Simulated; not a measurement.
## Input and output of a self-consistent single point for a sheet of ZrS₂ (3 atoms in the cell) (unnamed code)

Method of the run: LDA (PW92), PAW files made with PBE (plane waves; the unnamed code).

Input as run:

Unnamed-code input:
```yaml
crystal:
  lattice:
    - [3.574966, 0.000000, 0.000000]
    - [-1.787484, 3.096012, 0.000000]
    - [0.000000, 0.000000, 16.947332]
  atoms:
    - { symbol: Zr, position: [0.000000, 0.000000, 0.500000] }
    - { symbol: S, position: [0.333333, 0.666667, 0.586956] }
    - { symbol: S, position: [0.666667, 0.333333, 0.413044] }
basis:
  ecutwfc: 420.0 eV
kpoints:
  mp_grid: { grid: [11, 11, 1] }
hamiltonian:
  xc: lda
  pseudopotentials: { paw: { folder: ./paw }, kind: paw }
scf:
  occupations: { method: fermi_dirac, width: 0.1 eV }
output:
  forces: true
  eigenvalues: true
  stress: true
```

The program printed (abridged):

```
WARN the atoms were moved onto the symmetric positions of the space group found under crystal.symmetry.tolerance 1.0e-5 (fractional …
WARN dft: RAYON_NUM_THREADS=1 ignored (pool sized by the plan → 1); use --threads N
Pseudopotentials: kind: paw
Pseudopotential: Zr, paw, valence charge 12
Pseudopotential: S, paw, valence charge 6
Crystal: 3 atoms, lattice volume = 187.575 Å³
Basis set: ecut = 420 eV, 3639 PW (Γ)
Bands: 16, of which v1, the nominal top of the filled ones, is band 12 counted from 1 (11 counted from 0)
Symmetry: 12 space group operations
Space group: P-3m1 (ITA 164), of the structure as read, at distance tolerance 5.7e-5 Å
k-points: 16 of 121
PAW frozen core: Zr, regenerated for the run's functional, and the local potential with it
PAW frozen core: S, regenerated for the run's functional, and the local potential with it
Initial density: superposition of atomic densities (neutral atoms: chi_scale 0, normalization atom)
Initial wavefunctions: pseudopotential atomic-orbital guess
Eigensolver: davidson
Functional: x = slater, c = lda
SCF iter   1: F=—  HF=-5821.979672 eV  |F-HF|=—  |Δ(HF+E_count)|=         —  Δρ=2.92e-2  dr2=2.47e0  ethr=3.10e-3  ⟨swp⟩=10.2  Hψ=1989  notcnv=0
all-band conjugate gradients solve this SCF's bands
preconditioner: auto → none
SCF iter   2: F=—  HF=-5821.219256 eV  |F-HF|=—  |Δ(HF+E_count)|=   7.60e-1  Δρ=1.27e-2  dr2=3.78e-1  ethr=3.10e-3  ⟨swp⟩=4.0  Hψ=854  notcnv=0
SCF iter   3: F=—  HF=-5821.182953 eV  |F-HF|=—  |Δ(HF+E_count)|=   3.63e-2  Δρ=7.10e-3  dr2=2.36e-1  ethr=1.58e-3  ⟨swp⟩=3.6  Hψ=547  notcnv=0
SCF iter   4: F=—  HF=-5821.140391 eV  |F-HF|=—  |Δ(HF+E_count)|=   4.26e-2  Δρ=3.36e-3  dr2=1.52e-2  ethr=9.82e-4  ⟨swp⟩=2.6  Hψ=425  notcnv=0
SCF iter   5: F=—  HF=-5821.138059 eV  |F-HF|=—  |Δ(HF+E_count)|=   2.33e-3  Δρ=9.27e-4  dr2=9.21e-4  ethr=6.32e-5  ⟨swp⟩=2.0  Hψ=332  notcnv=0
SCF iter   6: F=—  HF=-5821.137903 eV  |F-HF|=—  |Δ(HF+E_count)|=   1.56e-4  Δρ=1.62e-4  dr2=3.05e-5  ethr=3.84e-6  ⟨swp⟩=2.2  Hψ=381  notcnv=0
SCF iter   7: F=—  HF=-5821.137931 eV  |F-HF|=—  |Δ(HF+E_count)|=   2.80e-5  Δρ=2.60e-5  dr2=5.51e-7  ethr=1.27e-7  ⟨swp⟩=2.2  Hψ=446  notcnv=0
SCF iter   8: F=—  HF=-5821.137931 eV  |F-HF|=—  |Δ(HF+E_count)|=   8.75e-8  Δρ=5.62e-6  dr2=1.33e-7  ethr=4.17e-10  ⟨swp⟩=9.4  Hψ=1549  notcnv=0
SCF iter   9: F=-5821.137931 eV  HF=-5821.137931 eV  |F-HF|=9.68e-10  |Δ(HF+E_count)|=   2.37e-8  Δρ=7.84e-7  dr2=1.34e-9  ethr=4.17e-10  ⟨swp⟩=5.0  Hψ=927  notcnv=0
SCF 1 converged in 9 iterations: F = -5821.137931 eV  dr2 = 1.34e-9
SCF converged after 9 iterations
Free energy (F): -5821.137931 eV
Harris-Foulkes:  -5821.137931 eV  (|F-HF|=9.68e-10)
Internal energy: -5821.136474 eV  (E = F + TS)
E sigma→0 (E₀):  -5821.137202 eV
Entropy (-TS):   -0.001457 eV (-0.486 meV/atom)
Fermi energy:    -1.278005 eV
--- Per-component energies (eV) ---
  E_band       = -372.106540
  E_kinetic    = 529.400851
  E_local      = -8603.208617  (includes V_loc(G=0)·N_el)
  E_nonlocal   = 148.249626
  E_hartree    = 4010.081641
  E_xc         = -330.752710
  E_vxc        = -349.324304  (∫ρ·V_xc dr)
  E_paw        = -4012.266133  (= ΣΔE_a)
  E_vpaw       = -117.388877  (= ΣTr[D̂ρ^β])
  E_aug_tail   = -0.000024  (compensation charges beyond the density's cutoff)
  E_ewald      = 2436.682097
  E_core_change = 0.676796  (= ΣΔE_core)
  E_smearing   = -0.001457  (= −TS)
  E_closure    = 0.000000  (closes the sum)
  Σ components = -5821.137931   (vs F -5821.137931, Δ=0.00e0)
--- Forces (eV/Å), atoms counted from 1 ---
  atom   1  Zr     0.00000000    -0.00000000     0.00000000
  atom   2  S      0.00000000     0.00000000    -0.21115102
  atom   3  S     -0.00000000    -0.00000000     0.21115102
  max |Σ_I F_I| component: 2.78e-17 eV/Å
--- Stress (GPa, compression-positive) ---
        0.196795       0.000000       0.000000
        0.000000       0.196795      -0.000000
       -0.000000      -0.000000      -0.531609
  P = ⅓ Tr σ = -0.0460 GPa (-0.460 kbar)
  The stress holds the Pulay correction. Without it, at fixed plane waves, as pw.x and ABINIT print it: P = -0.0546 GPa
--- Band table (eV; the first three rows and the last of 16) ---
  k-point 0: bands = ["-50.2711", "-28.4384", "-28.2498", "-28.2498", "-14.2812", "-13.0678", "-5.7242", "-4.3139", "-4.3139", "-2.7521", "-1.6227", "-1.6227", "-0.0753", "-0.0753", "0.7022", "3.5842"]
  k-point 1: bands = ["-50.2689", "-28.4321", "-28.2784", "-28.2559", "-14.1859", "-13.0783", "-5.6050", "-4.5500", "-4.2601", "-2.5092", "-2.2405", "-1.8947", "-0.0074", "0.2509", "0.8444", "3.1434"]
  k-point 2: bands = ["-50.2629", "-28.4154", "-28.3538", "-28.2721", "-13.9254", "-13.1036", "-5.2955", "-4.8927", "-4.1405", "-3.3717", "-2.3230", "-2.2286", "-0.1669", "0.8230", "1.1952", "2.7758"]
  k-point 15: bands = ["-50.2401", "-28.5210", "-28.4519", "-28.3491", "-13.0564", "-12.9116", "-5.4039", "-5.1170", "-4.6550", "-3.7285", "-3.7186", "-3.2824", "0.6484", "1.4566", "1.5951", "3.4742"]
```

The run converged in 9 iterations.

The starting cell was generated: these elements placed on a structure prototype, without a prior relaxation; it need not be a known phase or ordering of this composition. Its lattice was rescaled in the plane by a random factor within 2.5 % of one.
